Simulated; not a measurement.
# Worked example: self-consistent single point of NiPbF6 (R3, 8 atoms in the cell) in the unnamed code

Method: PBEsol, default PAW files made with PBE (plane waves; the unnamed code).

This input was run:

Unnamed-code input:
```yaml
crystal:
  lattice:
    - [2.527011, 1.458970, 4.705196]
    - [-2.527011, 1.458970, 4.705196]
    - [0.000000, -2.917942, 4.705196]
  atoms:
    - { symbol: Ni, position: [0.003542, 0.003542, 0.003542], spin: 2.0 }
    - { symbol: Pb, position: [0.500000, 0.500000, 0.500000] }
    - { symbol: F, position: [0.393280, 0.089120, 0.761110] }
    - { symbol: F, position: [0.606720, 0.910880, 0.238890] }
    - { symbol: F, position: [0.761110, 0.393280, 0.089120] }
    - { symbol: F, position: [0.238890, 0.606720, 0.910880] }
    - { symbol: F, position: [0.089120, 0.761110, 0.393280] }
    - { symbol: F, position: [0.910880, 0.238890, 0.606720] }
basis:
  ecutwfc: 420.0
kpoints:
  mp_grid: { grid: [5, 5, 5] }
hamiltonian:
  xc: pbesol
  pseudopotentials: { kind: paw }
magnetization:
  spin_polarized: true
scf:
  occupations: { method: fermi_dirac, width: 0.05 }
output:
  forces: true
  eigenvalues: true
  stress: true
```

The program printed (abridged):

```
WARN dft: RAYON_NUM_THREADS=1 ignored (pool sized by the plan → 1); use --threads N
Pseudopotentials: kind: paw
Pseudopotential: Ni, paw, valence charge 18
Pseudopotential: Pb, paw, valence charge 14
Pseudopotential: F, paw, valence charge 7
Crystal: 8 atoms, lattice volume = 104.084 Å³
Basis set: ecut = 420 eV, 2043 PW (Γ), exchange–correlation on 80×80×80 points (8 copies of the dense FFT grid, shifted against one another)
Bands: 46, of which v1, the nominal top of the filled ones, is band 37 counted from 1 (36 counted from 0)
Symmetry: 3 space group operations
Space group: R3 (ITA 146), of the structure as read, at distance tolerance 4.7e-5 Å
Magnetic group: BNS 146.10 (UNI 1240), of the structure as read, at distance tolerance 4.7e-5 Å
k-points: 23 of 125 (time reversal used)
PAW frozen core: Ni, regenerated for the run's functional, and the local potential with it
PAW frozen core: Pb, regenerated for the run's functional, and the local potential with it
PAW frozen core: F, regenerated for the run's functional, and the local potential with it
Initial density: superposition of atomic densities (chi_scale 0.1, normalization cell, long waves kept (reshape's long-wave potential 0.06 eV rms))
Starting moments: Σ|m| = 2 μB on 1 of 8 sites
Initial wavefunctions: pseudopotential atomic-orbital guess
Eigensolver: davidson
Functional: x = pbesol(κ = 0.804, μ = 0.12345679012345678), c = pbesol(β = 0.046)
SCF iter   1: F=—  HF=-22369.907805 eV  |F-HF|=—  |Δ(HF+E_count)|=         —  Δρ=2.46e-1 (↑8.92e-2 ↓2.46e-1)  dr2=9.13e1  dr2_m=7.49e0  M=0.151 μB ∫|m|=0.153 μB  β_m=0.30  ethr=3.10e-3  ⟨swp⟩=6.5  Hψ=8806  notcnv=0  defer=14
Mixer restart at iter 1: flushing history
all-band conjugate gradients solve this SCF's bands
preconditioner: auto → Kerker (q_TF=auto, 2.578 Å⁻¹)
spin=Collinear: Kerker preconditioning applied to the charge; magnetization (m = ρ↑ − ρ↓) channel mixes plain (no charge-response kernel on spin).
SCF iter   2: F=—  HF=-22362.623739 eV  |F-HF|=—  |Δ(HF+E_count)|=    7.28e0  Δρ=5.00e-2 (↑3.83e-2 ↓5.00e-2)  dr2=7.98e0  dr2_m=4.36e-1  M=1.999 μB ∫|m|=2.006 μB  β_m=0.32  ethr=3.10e-3  ⟨swp⟩=3.9  Hψ=5768  notcnv=0  defer=143
preconditioner: auto → Resta (q_TF=auto, 2.578 Å⁻¹)
spin=Collinear: Resta preconditioning applied to the charge; magnetization (m = ρ↑ − ρ↓) channel mixes plain (no charge-response kernel on spin).
SCF iter   3: F=—  HF=-22361.052798 eV  |F-HF|=—  |Δ(HF+E_count)|=    1.57e0  Δρ=3.26e-2 (↑2.59e-2 ↓3.26e-2)  dr2=2.90e0  dr2_m=2.56e-1  M=2.000 μB ∫|m|=2.020 μB  β_m=0.57  ethr=3.10e-3  ⟨swp⟩=2.0  Hψ=2914  notcnv=0  defer=151
SCF iter   4: F=—  HF=-22360.020782 eV  |F-HF|=—  |Δ(HF+E_count)|=    1.03e0  Δρ=2.69e-2 (↑8.09e-3 ↓2.69e-2)  dr2=6.27e-1  dr2_m=1.03e-1  M=2.007 μB ∫|m|=2.062 μB  β_m=0.77  ethr=3.10e-3  ⟨swp⟩=3.3  Hψ=4203  notcnv=0  defer=165
SCF iter   5: F=—  HF=-22360.234500 eV  |F-HF|=—  |Δ(HF+E_count)|=   2.14e-1  Δρ=1.51e-2 (↑8.42e-3 ↓1.51e-2)  dr2=2.21e-1  dr2_m=6.13e-2  M=2.004 μB ∫|m|=2.057 μB  β_m=0.68  ethr=8.47e-4  ⟨swp⟩=4.2  Hψ=4597  notcnv=0  defer=146
SCF iter   6: F=—  HF=-22360.210919 eV  |F-HF|=—  |Δ(HF+E_count)|=   2.36e-2  Δρ=5.70e-3 (↑3.98e-3 ↓5.70e-3)  dr2=1.15e-2  dr2_m=1.88e-2  M=2.005 μB ∫|m|=2.057 μB  β_m=0.84  ethr=2.99e-4  ⟨swp⟩=2.3  Hψ=3544  notcnv=0  defer=145
SCF iter   7: F=—  HF=-22360.213044 eV  |F-HF|=—  |Δ(HF+E_count)|=   2.12e-3  Δρ=2.74e-3 (↑1.89e-3 ↓2.74e-3)  dr2=1.41e-2  dr2_m=3.94e-4  M=2.006 μB ∫|m|=2.062 μB  β_m=0.73  ethr=1.55e-5  ⟨swp⟩=2.0  Hψ=3902  notcnv=0  defer=145
SCF iter   8: F=—  HF=-22360.208960 eV  |F-HF|=—  |Δ(HF+E_count)|=   4.08e-3  Δρ=8.26e-4 (↑8.26e-4 ↓5.19e-4)  dr2=8.43e-4  dr2_m=1.62e-4  M=2.003 μB ∫|m|=2.059 μB  β_m=0.64  ethr=1.55e-5  ⟨swp⟩=2.0  Hψ=4041  notcnv=0  defer=145
SCF iter   9: F=—  HF=-22360.208819 eV  |F-HF|=—  |Δ(HF+E_count)|=   1.41e-4  Δρ=2.65e-4 (↑2.65e-4 ↓2.45e-4)  dr2=2.98e-5  dr2_m=5.57e-5  M=2.003 μB ∫|m|=2.060 μB  β_m=0.82  ethr=1.14e-6  ⟨swp⟩=2.0  Hψ=2853  notcnv=0  defer=145
SCF iter  10: F=—  HF=-22360.208860 eV  |F-HF|=—  |Δ(HF+E_count)|=   4.13e-5  Δρ=1.21e-4 (↑1.08e-4 ↓1.21e-4)  dr2=3.25e-5  dr2_m=1.66e-6  M=2.003 μB ∫|m|=2.061 μB  β_m=0.81  ethr=4.03e-8  ⟨swp⟩=2.0  Hψ=3449  notcnv=0  defer=145
SCF iter  11: F=—  HF=-22360.208861 eV  |F-HF|=—  |Δ(HF+E_count)|=   2.56e-7  Δρ=1.54e-5 (↑7.66e-6 ↓1.54e-5)  dr2=4.29e-7  dr2_m=5.16e-8  M=2.003 μB ∫|m|=2.061 μB  β_m=0.90  ethr=4.03e-8  ⟨swp⟩=2.0  Hψ=3355  notcnv=0  defer=145
SCF iter  12: F=—  HF=-22360.208861 eV  |F-HF|=—  |Δ(HF+E_count)|=   4.47e-7  Δρ=3.07e-6 (↑2.56e-6 ↓3.07e-6)  dr2=5.74e-8  dr2_m=1.16e-9  M=2.003 μB ∫|m|=2.061 μB  β_m=0.95  ethr=5.80e-10  ⟨swp⟩=2.0  Hψ=3061  notcnv=0  defer=145
SCF iter  13: F=-22360.208861 eV  HF=-22360.208861 eV  |F-HF|=1.27e-9  |Δ(HF+E_count)|=   8.51e-8  Δρ=8.94e-7 (↑8.30e-7 ↓8.94e-7)  dr2=2.22e-9  dr2_m=2.57e-10  M=2.003 μB ∫|m|=2.061 μB  ethr=7.76e-11  ⟨swp⟩=11.5  Hψ=11049  notcnv=0
SCF 1 converged in 13 iterations: F = -22360.208861 eV  dr2 = 2.22e-9
SCF converged after 13 iterations
Magnetization: 2.0031 μB (38.0015 up, 35.9985 down)
Absolute magnetization: 2.0610 μB (∫|ρ↑−ρ↓|, with the PAW one-centre terms)
Spin contamination: 0.0139 ħ² per cell (⟨S²⟩ above its minimum at these occupations)
Per-site moments (μB) at R_I (Å): [(1.6100768536297236, 0.7992201865650576), (0.005181649193651492, 0.8602098001613819), (0.054008802518873945, 0.7992201865650576), (0.048740983687954015, 0.8232512444364233), (0.05400880251887403, [...]
Free energy (F): -22360.208861 eV
Harris-Foulkes:  -22360.208861 eV  (|F-HF|=1.27e-9)
Internal energy: -22360.207925 eV  (E = F + TS)
E sigma→0 (E₀):  -22360.208393 eV
Entropy (-TS):   -0.000936 eV (-0.117 meV/atom)
Fermi energy:    5.354680 eV
--- Per-component energies (eV) ---
  E_band       = -803.385703
  E_kinetic    = 1798.566034
  E_local      = -9833.116123  (includes V_loc(G=0)·N_el)
  E_nonlocal   = 1444.761086
  E_hartree    = 3948.887560
  E_xc         = -763.843303
  E_vxc        = -836.382157  (∫ρ·V_xc dr)
  E_paw        = -13027.036338  (= ΣΔE_a)
  E_vpaw       = -1274.999968  (= ΣTr[D̂ρ^β])
  E_aug_tail   = 0.012608  (compensation charges beyond the density's cutoff)
  E_ewald      = -5928.953510
  E_core_change = 0.514061  (= ΣΔE_core)
  E_smearing   = -0.000936  (= −TS)
  E_closure    = 0.000000  (closes the sum)
  Σ components = -22360.208861   (vs F -22360.208861, Δ=0.00e0)
--- Forces (eV/Å), atoms counted from 1 ---
  atom   1  Ni     0.00000000     0.00000005    -0.71530652
  atom   2  Pb     0.00000000    -0.00000002     0.30558327
  atom   3  F      0.14062119    -0.23736094    -0.17827028
  atom   4  F     -0.01767938     0.36888568     0.31484216
  atom   5  F      0.13525002     0.24046201    -0.17827024
  atom   6  F     -0.31062470    -0.19975367     0.31484212
  atom   7  F     -0.27587121    -0.00310103    -0.17827026
  atom   8  F      0.32830408    -0.16913208     0.31484212
  max |Σ_I F_I| component: 7.63e-6 eV/Å
--- Stress (GPa, compression-positive) ---
        2.668130       0.000009       0.000000
       -0.000009       2.668130       0.000000
       -0.000000       0.000000       2.561353
  P = ⅓ Tr σ = 2.6325 GPa (26.325 kbar)
  The stress holds the Pulay correction. Without it, at fixed plane waves, as pw.x and ABINIT print it: P = 1.8724 GPa
--- Band table (eV; the first three rows and the last of 46) ---
  k-point 0 ↑: bands = ["-98.6638", "-59.1871", "-59.1775", "-59.1775", "-18.2336", "-17.6933", "-17.6933", "-17.4353", "-17.3225", "-17.3225", "-10.9903", "-10.9903", "-10.9801", "-10.7154", "-10.7154", "-3.9050", "-0.9791", "-0.9791", "-0.4803", [...]
  k-point 1 ↑: bands = ["-98.6638", "-59.1871", "-59.1775", "-59.1775", "-18.1557", "-17.7119", "-17.7009", "-17.4456", "-17.3633", "-17.3338", "-10.9903", "-10.9872", "-10.9772", "-10.7189", "-10.7147", "-3.8355", "-1.2088", "-1.0418", "-0.7680", [...]
  k-point 2 ↑: bands = ["-98.6637", "-59.1871", "-59.1775", "-59.1775", "-17.9613", "-17.7716", "-17.7093", "-17.5700", "-17.3660", "-17.3504", "-10.9912", "-10.9839", "-10.9721", "-10.7234", "-10.7123", "-3.6897", "-1.5758", "-1.1302", "-0.9680", [...]
  k-point 22 ↓: bands = ["-96.5578", "-57.1329", "-57.1329", "-57.1136", "-17.8506", "-17.6969", "-17.6027", "-17.4853", "-17.2700", "-17.2419", "-10.9830", "-10.9796", "-10.9692", "-10.7166", "-10.7011", "-3.4934", "-1.1108", "-0.7651", "-0.5726", [...]
```

The run converged in 13 iterations.

The starting cell comes from a database of computed structures (which also holds hypothetical and non-ambient phases and stackings), without a prior relaxation at this level. Its lattice was rescaled by up to half a per cent. One atom was moved a little off its site on purpose. Spin-orbit coupling is off. With one magnetic atom in the cell only a parallel order is possible. The unnamed code's pressure includes its estimate of the finite-basis (Pulay) stress. Without the estimate this run gives 1.87 GPa.

Cost on one core of a shared machine: roughly 40 s.
